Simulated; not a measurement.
Starting geometry of a relaxation of a model of amorphous Si40C24, as a machine-learned potential (CHGNet) and a short ab initio anneal left it, thermal displacements included (the thermostat lags, so the frame can be far hotter than the set 300 K). It is a model cell: composition and starting density were chosen by hand, and all elements were melted together.

```
CELL_PARAMETERS angstrom
      9.50472     0.00000     0.00000
      0.00000     9.50472     0.00000
      0.00000     0.00000     9.50472
ATOMIC_POSITIONS crystal
  Si 0.10305 0.94152 0.03459
  Si 0.37494 0.26630 0.02519
  Si 0.14640 0.87025 0.37390
  Si 0.48765 0.86160 0.34259
  Si 0.12466 0.48516 0.33670
  Si 0.94374 0.61029 0.75419
  Si 0.51267 0.42617 0.50468
  Si 0.49926 0.55710 0.22122
  Si 0.27679 0.72602 0.65489
  Si 0.19768 0.56583 0.89299
  Si 0.73600 0.45771 0.38341
  Si 0.18663 0.38936 0.59665
  Si 0.42715 0.99658 0.11782
  Si 0.41781 0.24863 0.76104
  Si 0.82424 0.73761 0.08423
  Si 0.61176 0.04674 0.62627
  Si 0.67830 0.79186 0.67114
  Si 0.56907 0.49417 0.99894
  Si 0.73767 0.12147 0.13343
  Si 0.81742 0.42257 0.74283
  Si 0.31667 0.93034 0.81747
  Si 0.79398 0.22471 0.58418
  Si 0.02680 0.83910 0.59582
  Si 0.38337 0.12519 0.54011
  Si 0.04164 0.33630 0.02120
  Si 0.19796 0.15010 0.27109
  Si 0.28578 0.66949 0.26190
  Si 0.84302 0.02482 0.87049
  Si 0.04397 0.11307 0.55026
  Si 0.74305 0.81809 0.29231
  Si 0.89703 0.01256 0.30322
  Si 0.89837 0.30047 0.29270
  Si 0.86925 0.49502 0.06381
  Si 0.35060 0.71253 0.03538
  Si 0.55370 0.20796 0.29615
  Si 0.87081 0.65275 0.41139
  Si 0.71331 0.27758 0.93748
  Si 0.48029 0.67641 0.51788
  Si 0.62830 0.70785 0.90274
  Si 0.65589 0.95126 0.00381
  C  0.29459 0.92403 0.02111
  C  0.08833 0.25372 0.68198
  C  0.11871 0.01485 0.80881
  C  0.25526 0.23151 0.86362
  C  0.53320 0.07175 0.44707
  C  0.05745 0.99772 0.22215
  C  0.92571 0.23473 0.72618
  C  0.84902 0.72971 0.62879
  C  0.99040 0.78609 0.00172
  C  0.98253 0.99983 0.70557
  C  0.70367 0.39393 0.57537
  C  0.08761 0.30139 0.23347
  C  0.43162 0.06688 0.73296
  C  0.54942 0.40127 0.31437
  C  0.21340 0.06855 0.43779
  C  0.37090 0.32298 0.57456
  C  0.52815 0.31410 0.91311
  C  0.02695 0.67148 0.92172
  C  0.38487 0.16768 0.18216
  C  0.21847 0.37680 0.96525
  C  0.14439 0.16174 0.80120
  C  0.14218 0.55992 0.70609
  C  0.89438 0.16058 0.42928
  C  0.92350 0.21632 0.89397
```

Computed with PBE, scalar-relativistic without spin-orbit coupling (plane waves to 420 eV, PAW). Sampling: one k-point at (1/4, 1/4, 1/4); Fermi-Dirac width 0.05 eV; no spin polarisation. The cell may change its volume, not its shape.

Bonds are counted up to Si-Si 2.74 Å, Si-C 2.18 Å, C-C 1.76 Å.

### Question
What does the relaxation do?

### Answer
The energy falls by 196 meV/atom in 22 steps, and the largest force component goes from 4.51 to 0.022 eV/Å. The calculation finished and met its thresholds. The volume changes by +0.8 %, to 865.6 Å³ (the energy change holds a step of up to some meV/atom where a fresh plane-wave basis is taken at the new cell). Stress components of up to 2.7 GPa stay. Mean coordination at one set of cut-offs (metal atoms count anions alone where O, N, F or Cl are present): Si 4.25 to 4.55, C 3.75 to 3.83. A later run seeded with moments lost them.

### Question
Which 12 atoms move most, and how (Å, apart from the cell's own change and a common shift)?

### Answer

```tsv
atom	dx	dy	dz
Si28	0.85	-0.01	0.08
Si33	-0.58	0.01	0.36
C48	0.33	-0.12	-0.37
C43	0.31	0.17	-0.28
C50	0.41	-0.16	-0.05
Si15	-0.24	0.10	-0.33
C47	-0.07	0.37	0.15
Si4	0.31	0.25	0.05
Si39	-0.12	0.25	-0.28
C41	0.05	-0.36	-0.15
Si22	-0.15	-0.24	0.21
Si37	0.13	0.28	0.15
```
